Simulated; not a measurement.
**Si: response to strain**

Base system: Si in the diamond structure (space group Fd-3m, No. 227; a = 5.434 Å).

Strains are applied to the cell and any free atomic positions relax.

Level of theory: plane-wave PAW DFT at the PBEsol level (unnamed code 420 eV), no spin-orbit coupling.

```json
[
 {"isotropic strain (%)": "-2", "pressure (GPa)": "6.4"},
 {"isotropic strain (%)": "-1", "pressure (GPa)": "?"},
 {"isotropic strain (%)": "-0.5", "pressure (GPa)": "1.4"},
 {"isotropic strain (%)": "0", "pressure (GPa)": "0.0"},
 {"isotropic strain (%)": "0.5", "pressure (GPa)": "-1.4"},
 {"isotropic strain (%)": "1", "pressure (GPa)": "-2.6"},
 {"isotropic strain (%)": "1.5", "pressure (GPa)": "-3.8"},
 {"isotropic strain (%)": "2", "pressure (GPa)": "-4.9"},
 {"isotropic strain (%)": "2.5", "pressure (GPa)": "-5.9"}
]
```

Fit P = P₀ − Bδ + Cδ² with δ = (1 + ε)³ − 1 to the rows shown and predict the withheld row.

Least squares on the printed values gives P₀ = 0.0 GPa, B = 94.6 GPa, C = 238 GPa (largest residual 0.1 GPa); this predicts 3.0 GPa, and the run gives 3.0 GPa, in agreement.

No phonon test of stability was made.
